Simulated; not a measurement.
Start of a relaxation of GaSe on SnS2 (SnS2 octahedral (1T); layers strained to one cell):

```xyz
7
Lattice="3.6643 0.0000 0.0000 -1.8321 3.1734 0.0000 0.0000 0.0000 28.8600" Properties=species:S:1:pos:R:3 pbc="T T T"
S      1.8321     1.0578     9.0000
Sn     0.0000     0.0000    10.4800
S      0.0000     2.1156    11.9600
Se     0.0000     2.1156    15.0600
Ga     1.8321     1.0578    16.2300
Ga     1.8321     1.0578    18.6900
Se     0.0000     2.1156    19.8600
```

The numbers are results of PBE+D3(BJ) (plane waves to 420 eV, PAW), not measurements. Scalar-relativistic, without spin–orbit coupling. Its k-point mesh 9×9×1, Fermi–Dirac width 0.01 eV. A dipole correction is on.

Held fixed: the whole cell; free forces relaxed under 0.012 eV/Å.

Question: What does it relax into, and how much energy is released?

Answer: The energy falls by 0.156 eV, and the end has space group P3m1, which the start had and the run cannot lower; the largest move of an atom within the cell is 0.376 Å (S1).

```xyz
7
Lattice="3.6643 0.0000 0.0000 -1.8321 3.1734 0.0000 0.0000 0.0000 28.8600" Properties=species:S:1:pos:R:3 pbc="T T T"
S      1.8321     1.0578     8.6245
Sn     0.0000     0.0000    10.1086
S      0.0000     2.1156    11.5924
Se     0.0000     2.1156    15.2908
Ga     1.8321     1.0578    16.5188
Ga     1.8321     1.0578    18.9577
Se     0.0000     2.1156    20.1873
```
